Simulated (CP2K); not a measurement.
Checking a run of CP2K on TiO2 (P1, 6 atoms in the cell). The aim is a self-consistent single point with DFT LDA (Pade form), GPW, DZVP-MOLOPT-SR-GTH basis, GTH-PADE potentials (GTH_POTENTIALS).

Cell that was meant: a = 5.5015 Å, b = 5.5015 Å, c = 5.5015 Å, α = 139.79°, β = 139.79°, γ = 58.18°.

Part of the input:

```
      PERIODIC XYZ
    &END CELL
    &COORD
      Ti       0.00510300     0.00081100     0.00098500
      Ti       0.74342600     0.24777300     0.49122200
      O        0.95258500     0.44999900     0.49387800
      O        0.20872100     0.19852900    -0.00080400
```

Log, with long lists cut:

```
 GLOBAL| Method name                                                        CP2K
   [... lines left out ...]
                        No outer SCF

 Extrapolation method: initial_guess

 Number of electrons:                                                         48
 Number of occupied orbitals:                                                 24
 Number of molecular orbitals:                                                33

 Number of orbital functions:                                                104
 Number of independent orbital functions:                                    104
 SCF WAVEFUNCTION OPTIMIZATION

  Step     Update method      Time    Convergence         Total energy    Change
     1 NoMix/Diag. 0.30E+00      -   155.69152555        26.5291198843  2.65E+01
     2 Broy./Diag. 0.30E+00      -    44.08507376       133.6411368933  1.07E+02
     3 Broy./Diag. 0.30E+00      -    31.17962154        75.0502009466 -5.86E+01
     4 Broy./Diag. 0.30E+00      -     6.03060613        41.4673382760 -3.36E+01
     5 Broy./Diag. 0.30E+00      -     1.72112294        36.1529946917 -5.31E+00
     6 Broy./Diag. 0.30E+00      -     2.66814568        36.5381448612  3.85E-01
   [... 19 lines left out ...]
    26 Broy./Diag. 0.30E+00      -     0.00000770        34.1846748007  3.40E-06
    27 Broy./Diag. 0.30E+00      -     0.00000266        34.1846830279  8.23E-06
    28 Broy./Diag. 0.30E+00      -     0.00000215        34.1846825079 -5.20E-07
    29 Broy./Diag. 0.30E+00      -     0.00000062        34.1846779396 -4.57E-06
  *** SCF run converged in    29 steps ***

  Overlap energy of the core charge distribution:              96.65356619945949
  Self energy of the core charge distribution:               -377.84592848869613
  Core Hamiltonian energy:                                    216.32946450926926
  Hartree energy:                                             141.45552066083397
  Exchange-correlation energy:                                -42.40794056787034
  Smearing free energy correction:                             -0.00000437336577
  Fermi energy:                                                 0.28572183019908

  Total energy:                                                34.18467793963213
  Total energy (extrapolated to sigma->0):                     34.18468012631502

   [... lines left out ...]
 STRESS|                        x                   y                   z
 STRESS|      x        1.28794042004E+08   1.09220800109E+08   1.66932383948E+07
 STRESS|      y        1.09220800109E+08   1.14610367185E+08  -1.02007884510E+07
 STRESS|      z        1.66932383948E+07  -1.02007884510E+07   2.58120268656E+07
 STRESS| 1/3 Trace                                             8.97388120183E+07
```

Is anything amiss in this input, and did it matter?

The run is not sound. The fault is fractional and Cartesian coordinates mixed up. Numbers meant as fractions of the cell vectors were read as lengths, or the reverse, so the atoms sit in the wrong places. To fix it, make label and numbers agree, by changing either. The run converged in 29 iterations without an error; against the sound input the free energy rises by 975 eV/atom, the pressure goes from -6.55 to 8974 GPa, the largest force goes from 0.759 to 11230 eV/Å and no clean gap remains on the mesh (levels overlap or are partly filled), against 2.07 eV before. The full log also holds: “WARNING in particle_methods.F:720 :: The distance between the atoms 1  and 4 is only 0.284 angstrom and thus smaller than the threshold of  0.500 angstrom” and “WARNING in particle_methods.F:720 :: The distance between the atoms 2  and 3 is only 0.291 angstrom and thus smaller than the threshold of  0.500 angstrom”.

The sound input it was made from differs as follows (other fixes are possible):
```diff
+      SCALED
```

With that input, the run converged in 20 iterations: free energy E − TS -4921.3427 eV; top of the valence band (on the code's own zero) 5.00 eV; gap on the k-point mesh 2.07 eV; pressure -6.55 GPa; largest force (vector length) 0.759 eV/Å (DFT LDA (Pade form), GPW, DZVP-MOLOPT-SR-GTH basis, GTH-PADE potentials (GTH_POTENTIALS)).

On the sound input: the starting cell comes from a database of computed structures (which also holds hypothetical and non-ambient phases and stackings), without a prior relaxation at this level. Its atoms were displaced at random from the sites of space group no. 141. Values carry the incompleteness of an atom-centred basis. With a pressure of about -7 GPa the cell is away from its equilibrium volume at this level.
